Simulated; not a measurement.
Terminations of the (113) surface of germanium, measured from the surface '1 pair of surface atoms bonded, H on every dangling bond'. Atoms come from or go to: B: alpha boron, Cl: ½ Cl2(g), Ge: germanium, H: ½ H2(g), S: ⅛ S8(g), Si: silicon. ΔE is the energy of forming the row's surface from that one (negative: more stable at these reservoirs); the vacuum level's shift is aligned on the shared bottom. No zero-point or thermal terms. These are constructed structures in small cells; real faces may alloy, dewet or reconstruct in larger ones, and not all known structures of the face are among them. Slabs of about 14 Å with all that they carry, Fermi-Dirac smearing of 0.025 eV. Bottom of the slabs: built like the top, H on every dangling bond, free. Relaxed from the named starts with such symmetry as they have, on meshes of like density; energies extrapolated to zero smearing; no spin-orbit coupling, no U. Spin-polarised runs, if any, are marked in brackets, and their order is one that fits the cell; the others ran without spin. Where a second, spin-polarised start was run, the lower counts. A dash marks a value that is undefined for that row (no clear gap, or no work function of a gapped slab) or was not read reliably on its mesh.

The numbers are results of PBE (plane waves to 420 eV, PAW), not measurements.

```json
[
 {"surface": "1 pair of surface atoms bonded, B on one of 4 surface atoms (three bonds, no cap there), H on every dangling bond elsewhere (1 B–Ge bonds formed)", "atoms added per 1x1": "+0.5 B, -0.5 Ge, -0.5 H", "ΔE per 1x1 (eV)": "0.80", "slab gap (eV)": "0.38", "shift of the vacuum level (eV)": "0.07", "work function (eV)": "–"},
 {"surface": "1 pair of surface atoms bonded, no caps [spin start, no net moment]", "atoms added per 1x1": "-2 H", "ΔE per 1x1 (eV)": "0.80", "slab gap (eV)": "0.37", "shift of the vacuum level (eV)": "0.01", "work function (eV)": "–"},
 {"surface": "1 pair of surface atoms bonded, H on a one-bond Ge at depth 0.4 Å, Cl on the other 3 dangling bonds", "atoms added per 1x1": "+1.5 Cl, -1.5 H", "ΔE per 1x1 (eV)": "-2.11", "slab gap (eV)": "0.77", "shift of the vacuum level (eV)": "1.40", "work function (eV)": "–"},
 {"surface": "1 pair of surface atoms bonded, one H, on a paired Ge at depth 0.0 Å [spin, 0.9 μB a cell]", "atoms added per 1x1": "-1.5 H", "ΔE per 1x1 (eV)": "[?]", "slab gap (eV)": "–", "shift of the vacuum level (eV)": "0.18", "work function (eV)": "4.66"},
 {"surface": "1 pair of surface atoms bonded, B on one of 4 atoms under the surface, Cl on every dangling bond (1 B–Ge bonds formed; like top atoms buckled by 0.3 Å) [spin start, no net moment]", "atoms added per 1x1": "+0.5 B, +2 Cl, -0.5 Ge, -2 H", "ΔE per 1x1 (eV)": "-2.05", "slab gap (eV)": "–", "shift of the vacuum level (eV)": "1.78", "work function (eV)": "6.54"},
 {"surface": "1 pair of surface atoms bonded, Si on the surface atoms and those under them, H on every dangling bond", "atoms added per 1x1": "-4 Ge, +4 Si", "ΔE per 1x1 (eV)": "-0.04", "slab gap (eV)": "0.86", "shift of the vacuum level (eV)": "0.01", "work function (eV)": "–"},
 {"surface": "1 pair of surface atoms bonded, SH on every dangling bond (like top atoms buckled by 0.5 Å)", "atoms added per 1x1": "+2 S", "ΔE per 1x1 (eV)": "-1.26", "slab gap (eV)": "0.75", "shift of the vacuum level (eV)": "0.74", "work function (eV)": "–"},
 {"surface": "1 pair of surface atoms bonded, Si on all surface atoms, no caps", "atoms added per 1x1": "-2 Ge, -2 H, +2 Si", "ΔE per 1x1 (eV)": "1.42", "slab gap (eV)": "0.51", "shift of the vacuum level (eV)": "0.31", "work function (eV)": "–"},
 {"surface": "1 pair of surface atoms bonded, B on one of 4 surface atoms, no caps (1 B–Ge bonds formed) [spin start, no net moment]", "atoms added per 1x1": "+0.5 B, -0.5 Ge, -2 H", "ΔE per 1x1 (eV)": "1.47", "slab gap (eV)": "–", "shift of the vacuum level (eV)": "0.01", "work function (eV)": "4.52"},
 {"surface": "1 pair of surface atoms bonded, one H, on a one-bond Ge at depth 0.4 Å [spin start, no net moment]", "atoms added per 1x1": "-1.5 H", "ΔE per 1x1 (eV)": "[?]", "slab gap (eV)": "–", "shift of the vacuum level (eV)": "0.08", "work function (eV)": "4.54"},
 {"surface": "1 pair of surface atoms bonded, Cl on 3 of 4 dangling bonds, none on a one-bond Ge at depth 0.4 Å [spin, 1.0 μB a cell]", "atoms added per 1x1": "+1.5 Cl, -2 H", "ΔE per 1x1 (eV)": "-1.76", "slab gap (eV)": "–", "shift of the vacuum level (eV)": "1.46", "work function (eV)": "–"},
 {"surface": "1 pair of surface atoms bonded, Cl on a one-bond Ge at depth 0.4 Å, H on the other 3 dangling bonds", "atoms added per 1x1": "+0.5 Cl, -0.5 H", "ΔE per 1x1 (eV)": "-0.76", "slab gap (eV)": "0.73", "shift of the vacuum level (eV)": "0.59", "work function (eV)": "–"}
]
```

### Question
Some entries are withheld; supply them.

### Answer

- 1 pair of surface atoms bonded, one H, on a paired Ge at depth 0.0 Å [spin, 0.9 μB a cell], ΔE per 1x1 (eV): 0.76
- 1 pair of surface atoms bonded, one H, on a one-bond Ge at depth 0.4 Å [spin start, no net moment], ΔE per 1x1 (eV): 0.78
